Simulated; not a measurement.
Start from ZrSe$_{2}$ in the CdI2 type structure (space group P-3m1, No. 164; a = 3.660 Å, c = 5.841 Å; layered, stacked along the Cartesian z axis; relaxed with 0.1 eV smearing). Axes: x lies along a and z along c of the hexagonal cell.

Computed with Kohn–Sham DFT with the PBEsol-D3(BJ) functional, run with PAW and 420 eV plane waves, no spin-orbit coupling.

Before the change:

| Item | Value |
|---|---|
| Pressure | 0.0 GPa |

One thing is altered: uniaxial strain ε_xx = −1.00 %, all other strain components held at zero; the atoms relax in the strained cell.

Question: What does the calculation give for the pressure and energy relative to the base after the change?

Answer: The pressure (mean of the normal stresses, compression positive) goes from zero to 0.5 GPa; the energy grows by 0.8 meV/atom.

No phonon test of stability was made. The final runs are not spin-polarised.
